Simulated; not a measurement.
Starting geometry of a relaxation of a model of amorphous Si30N40Ru, as a machine-learned potential (CHGNet) left it. It is a model cell: composition and starting density were chosen by hand, and all elements were melted together.

```yaml
crystal:
  lattice:
    - [9.28576, 0.00000, 0.00000]
    - [0.00000, 9.28576, 0.00000]
    - [0.00000, 0.00000, 9.28576]
  atoms:
    - { symbol: Si, position: [0.06787, 0.25613, 0.48263] }
    - { symbol: Si, position: [0.37735, 0.99991, 0.29935] }
    - { symbol: Si, position: [0.56728, 0.54077, 0.61915] }
    - { symbol: Si, position: [0.65774, 0.86496, 0.15812] }
    - { symbol: Si, position: [0.06494, 0.52951, 0.90126] }
    - { symbol: Si, position: [0.87377, 0.26668, 0.94629] }
    - { symbol: Si, position: [0.04755, 0.81220, 0.78012] }
    - { symbol: Si, position: [0.79779, 0.01109, 0.90535] }
    - { symbol: Si, position: [0.81982, 0.55598, 0.12849] }
    - { symbol: Si, position: [0.14570, 0.81248, 0.43122] }
    - { symbol: Si, position: [0.36676, 0.02031, 0.82355] }
    - { symbol: Si, position: [0.00339, 0.58418, 0.56010] }
    - { symbol: Si, position: [0.45229, 0.75155, 0.51728] }
    - { symbol: Si, position: [0.34447, 0.47982, 0.76229] }
    - { symbol: Si, position: [0.12426, 0.05120, 0.02075] }
    - { symbol: Si, position: [0.39758, 0.22544, 0.54871] }
    - { symbol: Si, position: [0.40682, 0.47944, 0.02090] }
    - { symbol: Si, position: [0.92538, 0.34712, 0.24147] }
    - { symbol: Si, position: [0.74457, 0.78752, 0.64205] }
    - { symbol: Si, position: [0.24636, 0.27698, 0.24023] }
    - { symbol: Si, position: [0.64770, 0.01288, 0.44016] }
    - { symbol: Si, position: [0.57441, 0.25834, 0.77935] }
    - { symbol: Si, position: [0.57268, 0.75019, 0.89242] }
    - { symbol: Si, position: [0.95914, 0.00464, 0.61875] }
    - { symbol: Si, position: [0.14224, 0.24797, 0.76939] }
    - { symbol: Si, position: [0.21057, 0.54590, 0.26181] }
    - { symbol: Si, position: [0.90075, 0.01532, 0.32306] }
    - { symbol: Si, position: [0.37988, 0.77665, 0.07095] }
    - { symbol: Si, position: [0.73770, 0.62998, 0.38019] }
    - { symbol: Si, position: [0.06500, 0.77234, 0.11563] }
    - { symbol: N, position: [0.66367, 0.66347, 0.75327] }
    - { symbol: N, position: [0.02755, 0.87499, 0.28155] }
    - { symbol: N, position: [0.47405, 0.89346, 0.18007] }
    - { symbol: N, position: [0.01743, 0.35215, 0.86686] }
    - { symbol: N, position: [0.72739, 0.99477, 0.26303] }
    - { symbol: N, position: [0.24929, 0.24804, 0.42560] }
    - { symbol: N, position: [0.09215, 0.87458, 0.60354] }
    - { symbol: N, position: [0.22425, 0.12191, 0.88131] }
    - { symbol: N, position: [0.49016, 0.11329, 0.40992] }
    - { symbol: N, position: [0.36227, 0.42354, 0.19527] }
    - { symbol: N, position: [0.23218, 0.70378, 0.16099] }
    - { symbol: N, position: [0.48496, 0.39041, 0.87579] }
    - { symbol: N, position: [0.13974, 0.62506, 0.42762] }
    - { symbol: N, position: [0.49979, 0.64144, 0.02695] }
    - { symbol: N, position: [0.96895, 0.62575, 0.04127] }
    - { symbol: N, position: [0.09993, 0.87019, 0.95868] }
    - { symbol: N, position: [0.40700, 0.85498, 0.88961] }
    - { symbol: N, position: [0.81595, 0.37139, 0.08502] }
    - { symbol: N, position: [0.84933, 0.69444, 0.51845] }
    - { symbol: N, position: [0.73308, 0.70202, 0.20872] }
    - { symbol: N, position: [0.59852, 0.87092, 0.55677] }
    - { symbol: N, position: [0.93852, 0.09785, 0.00521] }
    - { symbol: N, position: [0.82498, 0.48155, 0.31594] }
    - { symbol: N, position: [0.96903, 0.18889, 0.32620] }
    - { symbol: N, position: [0.82756, 0.02441, 0.49851] }
    - { symbol: N, position: [0.57545, 0.34789, 0.60571] }
    - { symbol: N, position: [0.39552, 0.61819, 0.64815] }
    - { symbol: N, position: [0.69274, 0.87769, 0.97508] }
    - { symbol: N, position: [0.25030, 0.52437, 0.91528] }
    - { symbol: N, position: [0.56545, 0.61240, 0.44374] }
    - { symbol: N, position: [0.32605, 0.86032, 0.42331] }
    - { symbol: N, position: [0.97590, 0.40664, 0.53902] }
    - { symbol: N, position: [0.46603, 0.12014, 0.70975] }
    - { symbol: N, position: [0.04464, 0.16011, 0.64137] }
    - { symbol: N, position: [0.03057, 0.63128, 0.74653] }
    - { symbol: N, position: [0.73277, 0.18310, 0.84974] }
    - { symbol: N, position: [0.24300, 0.09581, 0.17585] }
    - { symbol: N, position: [0.27416, 0.33580, 0.67403] }
    - { symbol: N, position: [0.10120, 0.40050, 0.21469] }
    - { symbol: N, position: [0.87098, 0.90738, 0.75979] }
    - { symbol: Ru, position: [0.76999, 0.37627, 0.50988] }
```

Method: PBE, scalar-relativistic without spin-orbit coupling (plane waves to 420 eV, PAW). Sampling: the zone centre alone; Fermi-Dirac width 0.01 eV; collinear spin, started from moments on atoms; no Hubbard U, moments started parallel, and no other order was tried (at the end a net moment of 2.0 μB). The cell may change its shape at fixed volume.

Cut-offs for bonds: Si-Si 2.60 Å, Si-N 2.14 Å, Si-Ru 2.83 Å, N-N 1.70 Å, N-Ru 2.39 Å, Ru-Ru 3.21 Å. Two cations that share two anions don't count as bonded, nor two that share one unless they lie closer than Si-Si 2.38 Å, Si-Ru 2.75 Å, Ru-Ru 3.12 Å.

Task: What does the relaxation do?

Result: The energy falls by 34 meV/atom in 14 steps, and the largest force component goes from 2.39 to 0.023 eV/Å. The run converged. Stress components of up to 0.3 GPa stay. Mean coordination at one set of cut-offs (metal atoms count anions alone where O, N, F or Cl are present): Si 4.07 to 4.03, N 3.08 to 3.05, Ru 3.00 to 2.00.

Task: How do the atoms move (Å, apart from the cell's own change and a common shift)?

Result: 
```json
[
 {"atom": "Ru71", "dx": "-0.03", "dy": "-0.23", "dz": "0.53"},
 {"atom": "N56", "dx": "-0.30", "dy": "-0.11", "dz": "-0.04"},
 {"atom": "Si3", "dx": "0.23", "dy": "-0.12", "dz": "-0.06"},
 {"atom": "N53", "dx": "0.13", "dy": "0.15", "dz": "-0.09"},
 {"atom": "N57", "dx": "0.17", "dy": "-0.01", "dz": "0.06"},
 {"atom": "N35", "dx": "-0.07", "dy": "0.12", "dz": "-0.05"},
 {"atom": "N58", "dx": "-0.08", "dy": "0.09", "dz": "-0.03"},
 {"atom": "N31", "dx": "0.09", "dy": "0.09", "dz": "0.00"},
 {"atom": "N50", "dx": "0.00", "dy": "0.12", "dz": "-0.03"},
 {"atom": "N64", "dx": "0.08", "dy": "-0.04", "dz": "-0.07"},
 {"atom": "Si4", "dx": "-0.06", "dy": "0.09", "dz": "-0.03"},
 {"atom": "N48", "dx": "0.00", "dy": "0.08", "dz": "-0.07"},
 {"atom": "N38", "dx": "-0.08", "dy": "-0.06", "dz": "-0.01"},
 {"atom": "N63", "dx": "-0.04", "dy": "-0.07", "dz": "0.04"},
 {"atom": "Si27", "dx": "-0.04", "dy": "0.06", "dz": "-0.05"},
 {"atom": "N65", "dx": "0.08", "dy": "-0.02", "dz": "-0.01"},
 {"atom": "N39", "dx": "-0.08", "dy": "-0.04", "dz": "0.00"},
 {"atom": "Si9", "dx": "0.02", "dy": "0.08", "dz": "0.01"},
 {"atom": "N33", "dx": "-0.05", "dy": "-0.05", "dz": "0.05"},
 {"atom": "Si2", "dx": "-0.06", "dy": "-0.04", "dz": "0.05"},
 {"atom": "N54", "dx": "-0.07", "dy": "0.04", "dz": "0.01"},
 {"atom": "N51", "dx": "0.04", "dy": "0.03", "dz": "-0.06"},
 {"atom": "Si22", "dx": "-0.06", "dy": "-0.03", "dz": "-0.04"},
 {"atom": "N47", "dx": "-0.06", "dy": "0.03", "dz": "0.03"},
 {"atom": "N37", "dx": "-0.03", "dy": "-0.06", "dz": "0.03"},
 {"atom": "N68", "dx": "-0.06", "dy": "0.01", "dz": "0.05"},
 {"atom": "Si23", "dx": "-0.02", "dy": "0.01", "dz": "-0.06"},
 {"atom": "N44", "dx": "0.01", "dy": "0.00", "dz": "-0.06"},
 {"atom": "Si6", "dx": "-0.02", "dy": "0.04", "dz": "-0.05"},
 {"atom": "Si29", "dx": "0.03", "dy": "0.05", "dz": "-0.03"},
 {"atom": "N61", "dx": "-0.04", "dy": "-0.01", "dz": "0.05"},
 {"atom": "N49", "dx": "0.04", "dy": "0.04", "dz": "-0.01"},
 {"atom": "N41", "dx": "0.02", "dy": "-0.05", "dz": "0.03"},
 {"atom": "N46", "dx": "0.01", "dy": "-0.03", "dz": "0.05"},
 {"atom": "Si19", "dx": "0.05", "dy": "0.03", "dz": "0.00"},
 {"atom": "Si13", "dx": "0.05", "dy": "-0.02", "dz": "0.00"},
 {"atom": "Si26", "dx": "0.01", "dy": "-0.06", "dz": "-0.01"},
 {"atom": "Si20", "dx": "0.04", "dy": "-0.03", "dz": "-0.02"},
 {"atom": "Si11", "dx": "-0.01", "dy": "0.03", "dz": "0.05"},
 {"atom": "N55", "dx": "0.02", "dy": "-0.04", "dz": "-0.03"},
 {"atom": "N60", "dx": "0.05", "dy": "0.01", "dz": "-0.02"},
 {"atom": "Si28", "dx": "-0.04", "dy": "-0.03", "dz": "0.00"},
 {"atom": "N69", "dx": "0.02", "dy": "-0.05", "dz": "-0.01"},
 {"atom": "Si7", "dx": "0.01", "dy": "-0.05", "dz": "0.00"},
 {"atom": "Si12", "dx": "0.01", "dy": "-0.01", "dz": "-0.04"},
 {"atom": "Si14", "dx": "0.03", "dy": "0.01", "dz": "-0.04"},
 {"atom": "Si17", "dx": "0.04", "dy": "-0.01", "dz": "0.03"},
 {"atom": "Si15", "dx": "-0.02", "dy": "-0.04", "dz": "0.01"},
 {"atom": "N42", "dx": "0.04", "dy": "0.00", "dz": "0.02"},
 {"atom": "N32", "dx": "-0.01", "dy": "0.04", "dz": "-0.02"},
 {"atom": "Si1", "dx": "-0.01", "dy": "0.04", "dz": "-0.02"},
 {"atom": "Si18", "dx": "0.00", "dy": "0.03", "dz": "-0.02"},
 {"atom": "N43", "dx": "0.00", "dy": "-0.02", "dz": "-0.03"},
 {"atom": "Si10", "dx": "0.00", "dy": "-0.04", "dz": "0.01"},
 {"atom": "N67", "dx": "0.00", "dy": "-0.04", "dz": "-0.01"},
 {"atom": "Si5", "dx": "0.03", "dy": "-0.03", "dz": "0.01"},
 {"atom": "N70", "dx": "0.02", "dy": "0.03", "dz": "0.00"},
 {"atom": "N66", "dx": "-0.02", "dy": "-0.01", "dz": "-0.03"},
 {"atom": "N40", "dx": "0.02", "dy": "-0.03", "dz": "0.01"},
 {"atom": "N36", "dx": "-0.03", "dy": "-0.01", "dz": "-0.02"},
 {"atom": "N62", "dx": "0.00", "dy": "0.02", "dz": "0.03"},
 {"atom": "N59", "dx": "0.02", "dy": "-0.01", "dz": "0.02"},
 {"atom": "Si30", "dx": "-0.01", "dy": "-0.02", "dz": "0.02"},
 {"atom": "Si16", "dx": "-0.03", "dy": "0.01", "dz": "0.00"},
 {"atom": "Si25", "dx": "0.00", "dy": "0.02", "dz": "-0.02"},
 {"atom": "Si24", "dx": "0.01", "dy": "0.02", "dz": "0.02"},
 {"atom": "Si21", "dx": "0.00", "dy": "0.03", "dz": "0.00"},
 {"atom": "N52", "dx": "-0.01", "dy": "0.02", "dz": "0.00"},
 {"atom": "Si8", "dx": "-0.02", "dy": "0.00", "dz": "0.00"},
 {"atom": "N45", "dx": "0.02", "dy": "0.00", "dz": "0.00"},
 {"atom": "N34", "dx": "-0.01", "dy": "0.00", "dz": "0.01"}
]
```
